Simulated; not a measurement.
Pressure series in CdSiP2

Consider CdSiP2 in the chalcopyrite structure (space group I-42d, No. 122; a = 5.6944 Å, c = 10.4816 Å).

Cell and atoms are relaxed at each pressure.

Method: r2SCAN (PAW; 500 eV plane waves; no SOC).

```tsv
variant	band gap	width of the top valence band	volume per atom
base	1.60 eV	0.86 eV	21.24 Å³
pressure −2 GPa	1.66 eV	0.81 eV	21.79 Å³
pressure −1 GPa	1.63 eV	0.83 eV	21.51 Å³
pressure 0.9 GPa	1.58 eV	0.89 eV	21.02 Å³
pressure 2.1 GPa	1.54 eV	0.92 eV	20.74 Å³
pressure 4.5 GPa	1.48 eV	0.98 eV	20.23 Å³
pressure 9 GPa	1.35 eV	1.08 eV	19.43 Å³
pressure 15 GPa	1.18 eV	1.22 eV	18.56 Å³
pressure 22.5 GPa	0.92 eV	1.41 eV	17.69 Å³
pressure 30 GPa	zero	–	15.63 Å³
```

The mesh was chosen for an insulator and is coarse for the gapless case. From pressure 30 GPa on, the axis ratios lie over 15 % from the base's, so the cell there is far from its starting form. Load acts through the strain it causes; cell and atoms are relaxed under it. Whether these cells are dynamically stable was not tested. No other phases were tried under pressure. The final runs are not spin-polarised. The zero or small gap of CdSiP2 under pressure 30 GPa can change with the level of theory.
